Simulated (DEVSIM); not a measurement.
System: Ru/Ta2O5/p-Ge capacitor, at 300 K.

| layer (left to right) | material | thickness (nm) | Na (cm⁻³) |
|---|---|---|---|
| 1 | Ta2O5 | 0.840 | - |
| 2 | Ge | 370 | 2.6e18 |

Metal gate on the left, work function 4.7 eV. Fixed charge at the semiconductor interface 2.8e10 cm⁻² (in units of +e); no interface traps.

This is a model device: material constants are rounded textbook-type values typed into the input, and sizes, dopings and lifetimes were drawn at random. Values at 300 K.

```tsv
parameter	Ta2O5	Ge
gap (eV)	4.4	0.664
affinity (eV)	3.3	4
permittivity	24	16
Nc (cm⁻³)	-	1.04e19
Nv (cm⁻³)	-	6e18
```

DEVSIM, 1D Poisson equation in equilibrium, Boltzmann statistics, complete ionisation; no quantum confinement or tunnelling. Metal contacts follow the ideal Schottky-Mott rule: no Fermi-level pinning, no interface dipoles.

Problem. Tabulate band edges, carrier densities and field at 0.45 V on the gate.

Solution. Energies count from the Fermi level of the right contact; mesh points crowd at the junctions.

```
x (μm)     Ec (eV)  Ev (eV)  n (cm⁻³)  p (cm⁻³)  field (V/cm)
---------  -------  -------  --------  --------  ------------
0.000        0.950   -3.450     < 1e2     < 1e2        300000
0.0003932    0.962   -3.438     < 1e2     < 1e2        300000
0.0006681    0.970   -3.430     < 1e2     < 1e2        300000
0.001308     0.296   -0.368    1.1e14    3.9e12        430000
0.002774     0.356   -0.308    1.1e13    4.1e13        390000
0.004813     0.430   -0.234    6.2e11    7.0e14        330000
0.008192     0.525   -0.139    1.6e10    2.8e16        230000
0.01583      0.626   -0.038     3.2e8    1.4e18         51000
0.02645      0.642   -0.022     1.7e8    2.5e18          1800
0.04259      0.642   -0.022     1.7e8    2.6e18           ≈ 0
0.07080      0.642   -0.022     1.7e8    2.6e18           ≈ 0
0.1346       0.642   -0.022     1.7e8    2.6e18           ≈ 0
0.2147       0.642   -0.022     1.7e8    2.6e18           ≈ 0
0.2771       0.642   -0.022     1.7e8    2.6e18           ≈ 0
0.3220       0.642   -0.022     1.7e8    2.6e18           ≈ 0
0.3418       0.642   -0.022     1.7e8    2.6e18           ≈ 0
0.3532       0.642   -0.022     1.7e8    2.6e18           ≈ 0
0.3606       0.642   -0.022     1.7e8    2.6e18           ≈ 0
0.3660       0.642   -0.022     1.7e8    2.6e18           ≈ 0
0.3684       0.642   -0.022     1.7e8    2.6e18           ≈ 0
0.3698       0.642   -0.022     1.7e8    2.6e18           ≈ 0
0.3708       0.642   -0.022     1.7e8    2.6e18           ≈ 0
```
